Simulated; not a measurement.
**Si under a change: uniaxial strain ε_zz = −2.00 %**

Take Si in the diamond structure (space group Fd-3m, No. 227; a = 5.470 Å) as the base. Axes: x, y, z lie along the cube axes.

Now apply this change: the cell is compressed by 2.00 % along z with no lateral relaxation; the atoms relax in the strained cell.

All numbers come from PBE (PAW; 420 eV plane waves; scalar-relativistic without spin-orbit coupling). Settings: 10×10×10 k-points, 0.05 eV Fermi–Dirac smearing.

The volume per atom falls by 0.41 Å³ to 20.05 Å³ and the energy rises by 3.9 meV/atom. The pressure (mean of the normal stresses, compression positive) goes from zero to 1.86 GPa and the band gap drops by 0.248 eV to 0.37 eV. The gap character is indirect, Γ → Γ–M (87 % along) and the smallest direct gap shrinks by 0.13 eV to 2.42 eV. The electron mass becomes 0.92 mₑ along k, 0.20 mₑ across (off the special points) (base: 0.94 mₑ along k, 0.20 mₑ across (off the special points)) and the valence-band top at Γ (three highest levels, from the VBM) changes from 0.00, 0.00, 0.00 eV to 0.00, -0.14, -0.14 eV. The stress (xx, yy, zz, yz, xz, xy; compression positive) amounts to (1.23, 1.23, 3.11, 0.00, 0.00, 0.00) GPa.

Cost of the whole job for the changed cell (relaxation, final SCF and bands): about 11 core-seconds (a rough figure).

Effective masses come from finite differences of ±0.01 Å⁻¹. Along k means along the line from Γ to the band edge. Stability against distortions was not tested. Labels are those of the standard path for the cell's own space group.
